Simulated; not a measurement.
# WS2: finite-temperature simulation (300 K)

System: WS2 (2H layers), cell W32S64, begun in the crystal structure [in the run: it stayed crystalline; mean temperature 293 K (target 300 K); density 7.73 g/cm³].

All values below come from PBE + D3(BJ) (plane waves, PAW).

| Property | Value |
|---|---|
| number of atoms | 96 |
| time step | 2.0 fs; target pressure 0 GPa |
| sampled time | 1.6 ps (NVE); in preparation the cell's angles were held |
| plane-wave cutoff | 420 eV |
| k-points | Γ only |
| Fermi-Dirac width | 0.026 eV |
| spin | not polarised; no spin-orbit coupling |

```yaml
mean_temperature: 293 ± 1 K
mean_pressure: -0.02 GPa
volume_per_atom: 17.8 Å³
density: 7.73 g/cm³
first peak of g(S-S): 3.16 Å, height 7.5
first peak of g(S-W): 2.41 Å, height 18.1
first minimum of g(S-W): near 3.1 Å (within a stretch where g is nil)
first peak of g(W-W): 3.17 Å, height 16.7
coordination of S (bonds up to S-W 3.14 Å): 3.00 (3-fold 100 %)
coordination of W (bonds up to S-W 3.14 Å): 6.00 (6-fold 100 %)
W-S-W angle: mean 82°, spread 2°, most frequent near 82°
S-W-S angle: mean 103°, spread 26°, most frequent near 82°
state: no diffusion is seen within 1.6 ps, and the crystal keeps its order
mean vibrational (phonon) frequency: 8.2 THz
list of vibrational (phonon) peaks (above a quarter of the tallest; of peaks within two resolution widths the taller alone): 4.0, 10.4 THz (resolution 1.2 THz)
Kohn-Sham gap at the supercell's Γ point, along the run: mean 0.98 eV, spread 0.02, from 0.91 to 1.03 eV
```

Preparation at the same level, by Langevin dynamics: warm 0.08 ps from 600 K down to 300 K; settle 0.46 ps at 300 K, volume free; hold 0.12 ps at 300 K. A crystal that survives a few picoseconds in a small periodic cell needn't be the stable phase at this temperature. On the run's last frame a denser k-mesh moved the forces by 0.017 eV/Å rms, the static pressure by -0.45 GPa and the free energy by -19 meV/atom, which is about how far such values are converged. Warnings of the run: stress scf threshold loose, symmetry auto disabled.

The run lasts picoseconds, in a cell of about a nanometre.
